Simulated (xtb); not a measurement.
xtb 6.7.1, GFN2-xTB: Mn(OMe)(NMe2)(dme) (C[O][Mn]1([N](C)C)<-[O](C)CC[O]->1C), charge 0, multiplicity 6, 31 atoms. The geometry is a generated start, not checked to be a minimum at this level.

| Item | Result |
|---|---|
| method | GFN2-xTB |
| --acc | 1 (default) |
| --etemp (K) | 300 (default) |
| detailed input (--input) | none: ANC optimiser, Lindh (1995) Hessian, microcycle=20, maxdispl=1.0, hlow=0.01 (default) |
| basis functions | 73 |
| valence electrons | 77 |

Charge 0 and multiplicity 6 are set for this test and not shown to be the ground state. GFN-xTB has no spin term: --uhf 5 sets the occupations alone.

The structure is relaxed from this start with --opt LEVEL for the levels crude, sloppy, loose, lax, normal, tight, vtight, extreme, once each. Up to the end of the extreme run atoms move by at most 0.63 Å along an axis.

### Question
Which level is enough to come within 5 meV of the tightest end point?

### Answer
normal: 22 cycles against 94, ending 2.0 meV above.

| level | cycles | energy above the extreme run (meV) | gradient norm (eV/Å) |
|---|---|---|---|
| crude | 1 | 11 | 0.11 |
| sloppy | 1 | 11 | 0.11 |
| loose | 1 | 11 | 0.11 |
| lax | 1 | 11 | 0.11 |
| normal | 22 | 2.0 | 0.015 |
| tight | 47 | 0.77 | 0.011 |
| vtight | 94 | under 0.01 | 0.0016 |
| extreme | 94 | — | 0.0016 |
